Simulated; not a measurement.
**A computed series for Ag2O: response to strain**

Start from Ag2O (space group Pn-3m, No. 224; a = 4.7067 Å).

Strains are applied to the cell and any free atomic positions relax.

Level of theory: PBEsol (plane waves to 420 eV, PAW, spin-orbit coupling left out).

Notes on the quantities. energy relative to the base: free energy F.

```tsv
case	pressure	band gap	shortest interatomic distance	energy relative to the base
base	0.0 GPa	zero	2.038 Å	0 meV/atom
isotropic strain −3.00 %	10.2 GPa	0.17 eV	1.977 Å	+44 meV/atom
isotropic strain −2.40 %	?	?	1.989 Å	?
isotropic strain −0.60 %	1.7 GPa	zero	2.026 Å	+1.6 meV/atom
```

Problem. Complete the table.

Solution. 
- isotropic strain −2.40 %, pressure: 7.7 GPa
- isotropic strain −2.40 %, band gap: 0.13 eV
- isotropic strain −2.40 %, energy relative to the base: +27 meV/atom

Whether these cells are dynamically stable was not tested. No Hubbard U is applied, and correlation can decide whether such a compound is a metal. All final runs are without spin polarisation. Gaps under 0.05 eV, about the width of the smearing, are given as zero. The zero or small gap of Ag2O can change with the level of theory.

The program is an electronic-structure code.
